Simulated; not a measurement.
## A series of runs on the (001) slab of GaAgS2 (cut from a parent of space group no. 122; 16 atoms in the cell)

```
CELL_PARAMETERS angstrom
      5.54826     0.00000     0.00000
      0.00000     5.54826     0.00000
      0.00000     0.00000    25.41280
ATOMIC_POSITIONS crystal
  Ga 0.50000 0.00000 0.36771
  Ga 0.50000 0.50000 0.68520
  Ga 0.00000 0.50000 0.57937
  Ga 0.00000 0.00000 0.47354
  Ag 0.00000 0.50000 0.36771
  Ag 0.00000 0.00000 0.68520
  Ag 0.50000 0.00000 0.57937
  Ag 0.50000 0.50000 0.47354
  S  0.75000 0.75740 0.42063
  S  0.25000 0.24260 0.42063
  S  0.74260 0.25000 0.31480
  S  0.25740 0.75000 0.31480
  S  0.25000 0.25740 0.63228
  S  0.75000 0.74260 0.63228
  S  0.24260 0.75000 0.52646
  S  0.75740 0.25000 0.52646
```

Base run A: PBE, PAW files, self-consistent single point.

Its settings: basis.ecutwfc = 30.9 Ry; kpoints.mp_grid.grid = 5 5 1; hamiltonian.xc = pbe; hamiltonian.pseudopotentials = {kind: paw} (the program's default PAW files); scf.occupations.method = gaussian; scf.occupations.width = 0.0073 Ry; efield.axis = 3; efield.dipole_correction = true.

The starting cell was generated: these elements placed on a structure prototype, without a prior relaxation; it need not be a known phase or ordering of this composition. The slab is cut from that crystal, and its faces are unrelaxed. Its lattice was rescaled in the plane by a random factor within 2.5 % of one. Spin polarisation is off, though cut faces can carry moments; the slab shows no gap. In the base run, forces exceed 1 eV/Å.

ΔF is the free energy per atom less that of run A. 

Run A gave: largest force (eV/Å) 1.368; iterations 16.

Runs:
- B: scf.mixing.algorithm, scf.mixing.ndim = anderson, default
- C: scf.mixing.algorithm, scf.mixing.ndim = anderson, 4
- D: scf.mixing.algorithm, scf.mixing.ndim = broyden, default
- E: scf.mixing.algorithm, scf.mixing.ndim = broyden, 2
- F: scf.mixing.algorithm, scf.mixing.ndim = msr1, default
- G: scf.mixing.algorithm, scf.mixing.ndim = msr1, 12

Q: Which runs reach the base run's state, and which is quickest in iterations?

A: Runs B, C, D, E, F, G ended on the same solution as A (within 1 meV/atom). The fewest iterations to that state were 16 (A, F, G); the most were 41.

| run | ΔF (meV/atom) | largest force (eV/Å) | iterations |
|---|---|---|---|
| A | 0.00 | 1.368 | 16 |
| B | 0.00 | 1.368 | 18 |
| C | 0.00 | 1.368 | 29 |
| D | 0.00 | 1.368 | 18 |
| E | 0.00 | 1.368 | 41 |
| F | 0.00 | 1.368 | 16 |
| G | 0.00 | 1.368 | 16 |

Keys are those of the program.
